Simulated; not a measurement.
Consider MgInGaO$_{4}$ (space group R3m, No. 160; a = 3.344 Å, c = 25.299 Å (hexagonal axes); a hypothetical phase, not in the database extracts checked).

Levels (PAW): PBEsol (420 eV, scalar-relativistic without spin-orbit coupling); r2SCAN (500 eV, spin-orbit coupling left out); HSE06 (420 eV, no spin-orbit coupling).

One geometry, relaxed with PBEsol, under each level:

```csv
level,band gap,lowest conduction level above the VBM at special points,pressure
PBEsol,2.07 eV,Γ 2.07 eV; T 3.23 eV; L 5.72 eV; F 5.82 eV,0.00 GPa
r2SCAN,2.73 eV,Γ 2.73 eV; T 3.81 eV; L 6.51 eV; F 6.59 eV,-0.85 GPa
HSE06,3.71 eV,Γ 3.71 eV; T 4.78 eV; L 7.58 eV,–
```

Single points use the geometry relaxed with PBEsol. Their cutoffs differ, which shifts pressures a little. The hybrid gap comes from the SCF mesh plus the semilocal run's edge points and a few special points and is an upper bound. Whether these cells are dynamically stable was not tested.
